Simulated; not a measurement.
Base system: HgTe in the zinc blende structure (space group F-43m, No. 216; a = 6.651 Å). Axes: x, y, z lie along the cube axes.

Structures relaxed with PBE, scalar-relativistic without spin-orbit coupling.

Base:

Simulated powder pattern, Co Kα, λ = 1.79026 Å (kinematic, ideal powder, no thermal factors, no anomalous dispersion; the 14 strongest lines at most, above 2 %, up to 2θ = 90°):

| 2θ (°) | I/Imax (%) | hkl |
|---|---|---|
| 26.96 | 100 | (111) |
| 31.23 | 5.4 | (200) |
| 44.75 | 76 | (220) |
| 53.03 | 50 | (311) |
| 65.15 | 13 | (400) |
| 71.84 | 21 | (331) |
| 74.01 | 2.3 | (420) |
| 82.50 | 28 | (422) |
| 88.75 | 17 | (333) |

Perturbation: a pure shear with ε_xy = ε_yx = 0.0171; the atoms relax in the strained cell.

After the change:

Simulated powder pattern, Co Kα, λ = 1.79026 Å (kinematic, ideal powder, no thermal factors, no anomalous dispersion; the 14 strongest lines at most, above 2 %, up to 2θ = 90°):

```json
[
 {"2θ (°)": "26.65", "I/Imax (%)": "98", "hkl": "(111)"},
 {"2θ (°)": "27.28", "I/Imax (%)": "100", "hkl": "(1 1 -1)"},
 {"2θ (°)": "43.96", "I/Imax (%)": "26", "hkl": "(202)"},
 {"2θ (°)": "44.76", "I/Imax (%)": "100", "hkl": "(220)"},
 {"2θ (°)": "45.57", "I/Imax (%)": "24", "hkl": "(2 0 -2)"},
 {"2θ (°)": "52.51", "I/Imax (%)": "35", "hkl": "(311)"},
 {"2θ (°)": "52.85", "I/Imax (%)": "18", "hkl": "(131)"},
 {"2θ (°)": "53.21", "I/Imax (%)": "14", "hkl": "(1 3 -1)"},
 {"2θ (°)": "53.58", "I/Imax (%)": "31", "hkl": "(3 1 -1)"},
 {"2θ (°)": "65.18", "I/Imax (%)": "17", "hkl": "(400)"},
 {"2θ (°)": "71.41", "I/Imax (%)": "13", "hkl": "(331)"},
 {"2θ (°)": "72.31", "I/Imax (%)": "15", "hkl": "(3 3 -1)"},
 {"2θ (°)": "81.39", "I/Imax (%)": "19", "hkl": "(422)"},
 {"2θ (°)": "83.68", "I/Imax (%)": "18", "hkl": "(4 2 -2)"}
]
```

The indices refer to the base's conventional cell; one index is shown for lines that coincide. The space group is now Imm2 (No. 44).

Stability against distortions was not tested. The final runs are not spin-polarised.
